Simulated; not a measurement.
Consider CuRhO$_{2}$ (space group R-3m, No. 166; a = 3.071 Å, c = 16.915 Å (hexagonal axes)).

Levels (PAW): PBEsol (420 eV, without spin-orbit coupling); PBEsol+SOC (420 eV, spin-orbit coupling included).

The geometry is relaxed with PBEsol.

| Property | Value |
|---|---|
| PBEsol width of the top valence band | 0.76 eV |
| PBEsol pressure | 0.00 GPa |
| PBEsol band gap | 0.66 eV |

**Question.** What does PBEsol+SOC give at this geometry for the width of the top valence band, pressure and band gap?

**Answer.** The width of the top valence band stays essentially unchanged (0.76 eV against 0.75 eV); the pressure goes from zero to 0.18 GPa; the band gap grows by 0.01 eV to 0.67 eV.

Single points use the geometry relaxed with PBEsol. Differences between runs with and without spin-orbit coupling are approximate. Whether these cells are dynamically stable was not tested. No Hubbard U is applied. The runs without spin-orbit coupling are not spin-polarised.
